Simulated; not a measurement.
Adsorption energy and surface dipole of N on the 1x1 (001) (indexed on the two-atom tetragonal cell) surface of TiAl (cut with top plane Al), one in a 2x2 cell, started at the site 'hollow Al-Al-Al-Al over Ti at depth 1.9 Å', worked from the runs' numbers; total energies count from the potentials' own zero.

Computed with r2SCAN, at the PBE geometry (plane waves to 500 eV, PAW).

Model: 21-atom slab, 7.9 Å thick at the start under the adsorbate (thin: gaps and levels are the slab's own), 5x5x1 mesh, Fermi-Dirac 0.1 eV, dipole correction, single point; on the structure that PBE left under its start's symmetry; no spin, no spin-orbit, no U, no dispersion correction. At the end it is bonded to 4 Al + Ti. In PBE it is, or lies within 0.03 eV of, the lowest of the starts that converged; the order may differ at this level.

```tsv
quantity	value
slab with the adsorbate	-26907.890 eV
clean slab, same cell and mesh	-26521.816 eV
reference, ½ N2(g)	-384.809 eV
area of the cell	31.93 Å²
change of the step from the bottom to the top vacuum level	-0.318 eV
```

**Question.** What is the adsorption energy against this reference?

**Answer.** E(slab + adsorbate) − E(slab) − E(reference) = -1.27 eV, so in this state the adsorbate is more stable than in the reference, at a coverage of 3.13 a nm².

**Question.** What dipole does adsorption add to the slab along the outward normal (Helmholtz relation, ε₀ = 0.005526 e/(V·Å))?

**Answer.** p = −ε₀·A·ΔV = 0.056 e·Å = 0.27 D; its positive end points to the vacuum, which lowers the vacuum level.
